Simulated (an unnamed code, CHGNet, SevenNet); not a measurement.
**YSi2 (P6/mmm, No. 191, 3 atoms in the cell; start COD 4344493): properties by level of theory**

```json
[
 {"level (code)": "CHGNet-r²SCAN", "lattice constant a (Å)": "4.016", "lattice parameter c (Å)": "4.091"},
 {"level (code)": "SevenNet-0", "lattice constant a (Å)": "4.108", "lattice parameter c (Å)": "3.954"},
 {"level (code)": "SevenNet-l3i5", "lattice constant a (Å)": "4.105", "lattice parameter c (Å)": "3.967"},
 {"level (code)": "LDA (unnamed code)", "lattice constant a (Å)": "4.032", "lattice parameter c (Å)": "3.866"},
 {"level (code)": "PBE (unnamed code)", "lattice constant a (Å)": "4.102", "lattice parameter c (Å)": "3.958"},
 {"level (code)": "r²SCAN (unnamed code)", "lattice constant a (Å)": "4.067", "lattice parameter c (Å)": "3.999"}
]
```

Caveats: the relaxation could not lower the start's symmetry, so the cell can be a saddle point above a distorted one (CHGNet-r²SCAN, SevenNet-0, SevenNet-l3i5, LDA, PBE, r²SCAN). The unnamed code's density-functional and Hartree–Fock values are scalar-relativistic unless marked +SOC, with PAW data made under PBE.

The crystal itself was run without spin with LDA, PBE, r²SCAN; a magnetic state was not tried in these runs.

The cell is an idealised AlB2-type one with every silicon site filled. The real hexagonal yttrium silicide has silicon vacancies, so these lattice parameters aren't those of the real phase.

Static lattice: no zero-point or thermal effects.

The unnamed code is a first-principles code.
